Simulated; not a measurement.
This concerns the formation energy of GeSe (Pnma) from the elements. Reaction: Se (P3₁21) + Ge (diamond) → GeSe (Pnma). The sign is products less reactants. The value is per atom of the solid.

GeSe (Pnma), 8 atoms in the cell, k-point mesh 10×8×4 on the run's own vectors.
```cif
data_Ge4Se4
_chemical_formula_sum 'Ge4 Se4'
_space_group_name_H-M_alt 'Pnma'
_space_group_IT_number 62
_space_group_name_Hall '-P 2ac 2n'
_cell_length_a 10.95272
_cell_length_b 3.87620
_cell_length_c 4.43335
_cell_angle_alpha 90.000
_cell_angle_beta 90.000
_cell_angle_gamma 90.000
loop_
_space_group_symop_operation_xyz
  'x, y, z'
  '-x, -y, -z'
  '-x+1/2, -y, z+1/2'
  'x+1/2, y, -z+1/2'
  'x+1/2, -y+1/2, -z+1/2'
  '-x+1/2, y+1/2, z+1/2'
  '-x, y+1/2, -z'
  'x, -y+1/2, z'
loop_
_atom_site_label
_atom_site_type_symbol
_atom_site_symmetry_multiplicity
_atom_site_Wyckoff_symbol
_atom_site_fract_x
_atom_site_fract_y
_atom_site_fract_z
_atom_site_occupancy
Ge1 Ge 4 c 0.12308 0.25000 0.11434 1
Se1 Se 4 c 0.35460 0.25000 0.00183 1
```

Se (P3₁21), 3 atoms in the cell, k-point mesh 12×12×8 on the run's own vectors. Conventional cell: a = 4.066 Å, b = 4.066 Å, c = 5.130 Å, α = 90.00°, β = 90.00°, γ = 120.00°.

Ge (diamond, Fd-3m), 2 atoms in the cell, k-point mesh 10×10×10 on the run's own vectors. Conventional cell: a = b = c = 5.7003 Å, α = β = γ = 90.00°.

Computed with an electronic-structure code (plane waves, PAW), its PAW set soft_1, cutoff 500 eV. The structures are at rest with PBE+D3(BJ); other levels are single points on them, but for the rows marked own geometry. Neutral cells; Fermi-Dirac smearing of at most 0.05 eV in the solids, energies taken to zero width. The lattices are those relaxed with PBE+D3(BJ), so at other levels the solids can be strained, which adds to the spread. A dispersion term (D3(BJ), or D4 for r2SCAN) was computed beside these levels and is taken off wherever the name lacks it. Space groups of crystals are read within 0.01 Å. Nuclei at rest; no vibrational terms. The structures are the rest points that the relaxations reached, not proven lowest.

Question: What value does r2SCAN+D4 give?

Answer: -0.23 eV/atom, for Se (P3₁21) + Ge (diamond) → GeSe (Pnma).

Question: How does the value move with the functional?

Answer: 
```csv
Functional,value (eV/atom),less r2SCAN+D4
r2SCAN,-0.21,0.02
r2SCAN+D4 (own geometry),-0.22,0.01
```

The levels shown span 0.02 eV/atom, from r2SCAN+D4 (-0.23) to r2SCAN (-0.21).

The program is a code for electronic structure.
